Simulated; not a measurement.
## SiS2: pressure series

Start from SiS₂ (space group Ibam, No. 72; a = 6.366 Å, b = 11.127 Å, c = 5.593 Å, as relaxed with PBE at zero pressure; made of chains).

Cell and atoms are relaxed at each pressure.

Calculations: Kohn–Sham DFT with the PBE functional, run with PAW and 420 eV plane waves, no SOC.

Two rows of this table had their results exchanged by mistake.

| pressure | volume per atom (Å³) | shortest distance (Å) | band gap |
|---|---|---|---|
| pressure 0.9 GPa | 16.03 | 2.093 | 1.26 eV |
| pressure 2.1 GPa | 23.63 | 2.140 | 2.61 eV |
| pressure 4.5 GPa | 21.34 | 2.132 | 2.34 eV |
| pressure 9 GPa | 19.10 | 2.120 | 2.14 eV |
| pressure 15 GPa | 17.40 | 2.107 | 1.91 eV |
| pressure 22.5 GPa | 26.02 | 2.145 | 2.81 eV |
| pressure 30 GPa | 15.05 | 2.083 | 0.69 eV |

Problem. Which two?

Solution. The rows for pressure 0.9 GPa and pressure 22.5 GPa: the volume has to fall steadily with pressure, so 26.02 Å³ belongs to pressure 0.9 GPa and 16.03 Å³ to pressure 22.5 GPa.

The b axis shrinks the most under pressure, so the shape of the cell at high pressure is far from its starting form. Load acts through the strain it causes; cell and atoms are relaxed under it. Stability against distortions was not tested. Competing high-pressure phases were not computed. No dispersion term is included, though the crystal is made of layers, chains or molecules, so the chains stand much too far apart at zero and low pressure, and the volumes there are well above those of the real crystal.
